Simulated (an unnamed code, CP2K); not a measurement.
An unnamed-code input for a self-consistent single point of AlInAg2Se4 (I-4, 8 atoms in the cell) (DFT, PBEsol, plane waves, PAW files made with PBE):

Unnamed-code input:
```yaml
crystal:
  lattice:
    - [-3.059215, 3.059215, 5.802380]
    - [3.059215, -3.059215, 5.802380]
    - [3.059215, 3.059215, -5.802380]
  atoms:
    - { symbol: Al, position: [0.250000, 0.750000, 0.500000] }
    - { symbol: In, position: [0.000000, 0.000000, 0.000000] }
    - { symbol: Ag, position: [0.750000, 0.250000, 0.500000] }
    - { symbol: Ag, position: [0.500000, 0.500000, 0.000000] }
    - { symbol: Se, position: [0.601770, 0.637500, 0.504150] }
    - { symbol: Se, position: [0.362500, 0.866650, 0.964270] }
    - { symbol: Se, position: [0.133350, 0.097620, 0.495850] }
    - { symbol: Se, position: [0.902380, 0.398230, 0.035730] }
basis:
  ecutwfc: 30.9 Ry
kpoints:
  mp_grid: { grid: [3, 3, 3] }
hamiltonian:
  xc: pbesol
  pseudopotentials: { paw: { folder: ./paw }, kind: paw }
scf:
  occupations: { method: fermi_dirac, width: 0.0037 Ry }
output:
  forces: true
  eigenvalues: true
  stress: true
```

**Question.** Give the CP2K input for the same structure, mesh, smearing and functional.

**Answer.** One input that does it (others would too):

```
&GLOBAL
  PROJECT bulk
  RUN_TYPE ENERGY_FORCE
  PRINT_LEVEL MEDIUM
&END GLOBAL
&FORCE_EVAL
  METHOD Quickstep
  STRESS_TENSOR ANALYTICAL
  &DFT
    BASIS_SET_FILE_NAME BASIS_MOLOPT
    POTENTIAL_FILE_NAME GTH_POTENTIALS
    &QS
      METHOD GPW
      EPS_DEFAULT 1E-10
    &END QS
    &MGRID
      CUTOFF 500
      REL_CUTOFF 60
      NGRIDS 5
    &END MGRID
    &SCF
      SCF_GUESS ATOMIC
      EPS_SCF 1E-6
      MAX_SCF 100
      ADDED_MOS 11
      &DIAGONALIZATION
        ALGORITHM STANDARD
      &END DIAGONALIZATION
      &MIXING
        METHOD BROYDEN_MIXING
        ALPHA 0.2
        NBUFFER 8
        BETA 1.5
      &END MIXING
      &SMEAR ON
        METHOD FERMI_DIRAC
        ELECTRONIC_TEMPERATURE [K] 580.23
      &END SMEAR
    &END SCF
    &KPOINTS
      SCHEME MONKHORST-PACK 3 3 3
    &END KPOINTS
    &XC
      &XC_FUNCTIONAL
        &PBE
          PARAMETRIZATION PBESOL
        &END PBE
      &END XC_FUNCTIONAL
    &END XC
    &PRINT
      &MO
        EIGENVALUES T
        OCCUPATION_NUMBERS T
        NDIGITS 8
        FILENAME mo
        &EACH
          QS_SCF 0
        &END EACH
        ADD_LAST NUMERIC
      &END MO
      &MULLIKEN ON
      &END MULLIKEN
    &END PRINT
  &END DFT
  &SUBSYS
    &CELL
      ABC 7.23776300 7.23776283 7.23776190
      ALPHA_BETA_GAMMA 129.99293346 129.99293535 73.41806195
      PERIODIC XYZ
    &END CELL
    &COORD
      Al       1.03277925     3.46838175     2.16319150
      In       0.00000000     0.00000000     0.00000000
      Ag       3.61888175     0.00000025     2.16319150
      Ag       4.65166050     3.46838150     0.00000000
      Se       3.32712748     2.67360213     2.18114599
      Se      -0.07165126     2.66728991     4.17180134
      Se      -1.13973014    -1.04262991     2.14523701
      Se       7.18757593     2.63850188     0.15458166
    &END COORD
    &KIND Al
      BASIS_SET DZVP-MOLOPT-SR-GTH-q3
      POTENTIAL GTH-PBE-q3
    &END KIND
    &KIND In
      BASIS_SET DZVP-MOLOPT-SR-GTH-q13
      POTENTIAL GTH-PBE-q13
    &END KIND
    &KIND Ag
      BASIS_SET DZVP-MOLOPT-SR-GTH-q11
      POTENTIAL GTH-PBE-q11
    &END KIND
    &KIND Se
      BASIS_SET DZVP-MOLOPT-SR-GTH-q6
      POTENTIAL GTH-PBE-q6
    &END KIND
  &END SUBSYS
  &PRINT
    &FORCES ON
    &END FORCES
    &STRESS_TENSOR ON
    &END STRESS_TENSOR
  &END PRINT
&END FORCE_EVAL
```

Basis, cutoffs, solver keys and any potentials are the target program's own. This input uses DFT PBEsol, GPW, DZVP-MOLOPT-SR-GTH basis, GTH-PBE potentials (GTH_POTENTIALS). The width in Ry is rounded to four decimals.

The starting cell comes from a database of computed structures (which also holds hypothetical and non-ambient phases and stackings), without a prior relaxation at this level.
